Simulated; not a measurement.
CdSe, response to strain

Take CdSe in the zinc blende structure (space group F-43m, No. 216; a = 6.082 Å) as the base. Axes: x, y, z lie along the cube axes.

Strains are applied to the cell and any free atomic positions relax.

All numbers come from PBEsol (PAW, no SOC).

Candidates:
(a) uniaxial strain ε_zz = −1.50 %
(b) uniaxial strain ε_zz = −2.00 %
(c) uniaxial strain ε_zz = −1.00 %

Notes on the quantities. energy relative to the base: free energy F.

**Question.** Order them by energy relative to the base, lowest first.

**Answer.** (c) uniaxial strain ε_zz = −1.00 % (+0.6 meV/atom), (a) uniaxial strain ε_zz = −1.50 % (+1.3 meV/atom), (b) uniaxial strain ε_zz = −2.00 % (+2.3 meV/atom)

Whether these cells are dynamically stable was not tested.
